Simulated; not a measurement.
A geometry from early in the relaxation of CO on the 1x1 (101) surface of tetragonal HfO2 (a metastable polymorph) (cut with top plane O), one in a 2x1 cell, started at the site 'over Hf at depth 1.0 Å'.

Host crystal: tetragonal HfO2, with a band gap (PBE, scalar-relativistic without spin-orbit coupling).

```yaml
crystal:
  lattice:
    - [7.20873, 0.00000, 0.00000]
    - [0.00000, 6.37980, 0.00000]
    - [0.00000, 0.00000, 27.00000]
  atoms:
    - { symbol: O, position: [0.25000, 0.49823, 0.35994] }
    - { symbol: O, position: [0.75000, 0.49823, 0.35994] }
    - { symbol: O, position: [0.00000, 0.06249, 0.36635] }
    - { symbol: O, position: [0.50000, 0.06249, 0.36635] }
    - { symbol: Hf, position: [0.00000, 0.67743, 0.39515] }
    - { symbol: Hf, position: [0.50000, 0.67743, 0.39515] }
    - { symbol: Hf, position: [0.25000, 0.20103, 0.38953] }
    - { symbol: Hf, position: [0.75000, 0.20103, 0.38953] }
    - { symbol: O, position: [0.25000, 0.82681, 0.41413] }
    - { symbol: O, position: [0.75000, 0.82681, 0.41413] }
    - { symbol: O, position: [0.00000, 0.39012, 0.42622] }
    - { symbol: O, position: [0.50000, 0.39012, 0.42622] }
    - { symbol: O, position: [0.25000, 0.16626, 0.46739] }
    - { symbol: O, position: [0.75000, 0.16626, 0.46739] }
    - { symbol: O, position: [0.00000, 0.72762, 0.47620] }
    - { symbol: O, position: [0.50000, 0.72762, 0.47620] }
    - { symbol: Hf, position: [0.00000, 0.35300, 0.50309] }
    - { symbol: Hf, position: [0.50000, 0.35300, 0.50309] }
    - { symbol: Hf, position: [0.25000, 0.87026, 0.49691] }
    - { symbol: Hf, position: [0.75000, 0.87026, 0.49691] }
    - { symbol: O, position: [0.25000, 0.49563, 0.52380] }
    - { symbol: O, position: [0.75000, 0.49563, 0.52380] }
    - { symbol: O, position: [0.00000, 0.05699, 0.53261] }
    - { symbol: O, position: [0.50000, 0.05699, 0.53261] }
    - { symbol: O, position: [0.25000, 0.83313, 0.57378] }
    - { symbol: O, position: [0.75000, 0.83313, 0.57378] }
    - { symbol: O, position: [0.00000, 0.39644, 0.58587] }
    - { symbol: O, position: [0.50000, 0.39644, 0.58587] }
    - { symbol: Hf, position: [0.00000, 0.02223, 0.61047] }
    - { symbol: Hf, position: [0.50000, 0.02223, 0.61047] }
    - { symbol: Hf, position: [0.25000, 0.54583, 0.60485] }
    - { symbol: Hf, position: [0.75000, 0.54583, 0.60485] }
    - { symbol: O, position: [0.25000, 0.16077, 0.63365] }
    - { symbol: O, position: [0.75000, 0.16077, 0.63365] }
    - { symbol: O, position: [0.00000, 0.72502, 0.64006] }
    - { symbol: O, position: [0.50000, 0.72502, 0.64006] }
    - { symbol: C, position: [0.25000, 0.54583, 0.72080] }
    - { symbol: O, position: [0.25000, 0.54583, 0.76340] }
```

Set-up: 38 atoms, 7.6 Å thick at the start under the adsorbate (thin: gaps and levels are the slab's own); mesh 3x3x1; 0.01 eV smearing; dipole correction on; one frame; held to the start's symmetry, so lower structures may exist; no spin, no spin-orbit, no U, no dispersion correction.

Which of the free atoms feel forces over three tenths of the largest in PBE, and what are they? Held atoms (counted from 1): 1, 2, 3, 4, 5, 6, 7, 8, 9, 10, 11, 12, 13, 14, 15, 16.



```tsv
atom	Fx (eV/Å)	Fy	Fz
O38	0.00	0.10	-1.68
C37	0.00	-0.22	1.44
Hf31	0.00	-0.05	0.55
```
